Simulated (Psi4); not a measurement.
Psi4 1.11, BP86/def2-svp: Al(Me)2(OH) ([CH3][Al]([CH3])[OH]), 11 atoms. The geometry is a generated start, not checked to be a minimum at this level.

```
Property                              Value
--------------------------  ---------------
task                                 energy
method                                 bp86
basis                              def2-svp
memory                                 3 GB
maxiter                                 100
keys of the molecule block      symmetry c1
scf_type                       df (default)
e_convergence               1e-06 (default)
d_convergence               1e-06 (default)
dft_radial_points              75 (default)
dft_spherical_points          302 (default)
basis functions                          95
grid points                          238167
```

```xyz
11

Al     0.3043    -0.0785     0.2201
C     -1.1915    -1.4052     0.1935
H     -0.8943    -2.3343    -0.2995
H     -2.0837    -1.0401    -0.3193
H     -1.4890    -1.6822     1.2092
C      0.3288     1.6323    -0.8130
H      1.1744     1.6652    -1.5046
H      0.4491     2.4895    -0.1454
H     -0.5752     1.8024    -1.3983
O      1.6150    -0.4137     1.1602
H      2.3621    -0.6355     1.6971
```

With the defaults (diis = true, scf_initial_accelerator = adiis, damping_percentage = 0, diis_max_vecs = 10, soscf = false, soscf_start_convergence = 0.01, guess = auto, which took SAD) it converges in 10 SCF iterations. One run each on 2 threads, with these changes:
- soscf = true, soscf_start_convergence = 0.1
- soscf = true, soscf_start_convergence = 0.001
- guess = modhuckel
- diis = false, scf_initial_accelerator = none, damping_percentage = 60
- guess = sapgau
- diis_max_vecs = 6
- diis_max_vecs = 3
- guess = core
- soscf = true

**Question.** Which of these changes keep the SCF from converging, or lead it to another solution?

**Answer.** No convergence: diis = false, scf_initial_accelerator = none, damping_percentage = 60 (the run ends without SCF convergence in 100 iterations). The rest reach the solution of the defaults.

```
setting                                                                SCF iterations  JK calls             end
---------------------------------------------------------------------  --------------  --------  --------------
soscf = true                                                                        7        23   same solution
soscf = true, soscf_start_convergence = 0.1                                         8        34   same solution
soscf = true, soscf_start_convergence = 0.001                                       8        19   same solution
guess = modhuckel                                                                   9        31   same solution
the defaults                                                                       10        11   same solution
guess = sapgau                                                                     10        10   same solution
diis_max_vecs = 6                                                                  10        11   same solution
diis_max_vecs = 3                                                                  11        12   same solution
guess = core                                                                       13        13   same solution
diis = false, scf_initial_accelerator = none, damping_percentage = 60             100       101  no convergence
```

An SOSCF iteration holds several JK calls; a Hückel guess adds calls on atoms.
